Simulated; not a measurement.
The parent structure is GaSb in the zinc blende structure (space group F-43m, No. 216).

```
GaSb
1.0
    0.00000     3.10675     3.10675
    3.10675     0.00000     3.10675
    3.10675     3.10675     0.00000
Sb Ga
1 1
Direct
  0.75000   0.75000   0.75000
  0.00000   0.00000   0.00000
```

The other end (x = 1) is GaP in the zinc blende structure (space group F-43m, No. 216): 20.87 Å³/atom, gap 1.58 eV.

Method: PBE, without spin-orbit coupling.

Now apply this change: P replaces 50.0 % of the Sb, ordered in a cell of 8 atoms (starting symmetry P-4m2) and fully relaxed.

Starting cell:

```
CELL_PARAMETERS angstrom
      0.00000    -2.94053    -2.94053
      0.00000    -2.94053     2.94053
    -11.76212     0.00000     0.00000
ATOMIC_POSITIONS crystal
  Sb 0.50000 0.00000 0.62500
  P  0.00000 0.50000 0.37500
  P  0.50000 0.00000 0.12500
  Sb 0.00000 0.50000 0.87500
  Ga 0.00000 0.00000 0.00000
  Ga 0.50000 0.50000 0.75000
  Ga 0.00000 0.00000 0.50000
  Ga 0.50000 0.50000 0.25000
```

**Question.** What happens to the mixing energy, valence-band top at Γ and gap character?

**Answer.** The mixing energy comes out as +0.07 eV/atom (to 0.01 eV only: unlike meshes or grids); the valence-band top at Γ (three highest levels, from the VBM) amounts to 0.00, 0.00, -0.34 eV; the gap character (in this cell's own zone, which can be folded) comes out as direct at Γ.

These are small ordered cells, not random alloys; other orderings at the same x differ. With Sb present, leaving out spin-orbit coupling can change the band edges. No phonon test of stability was made. The real GaP has an indirect gap at ambient pressure; PBE orders its close-lying valleys differently. The final runs are not spin-polarised. The zero or small gap of Ga2SbP and GaSb can change with the level of theory. Labels are those of the standard path for the cell's own space group.
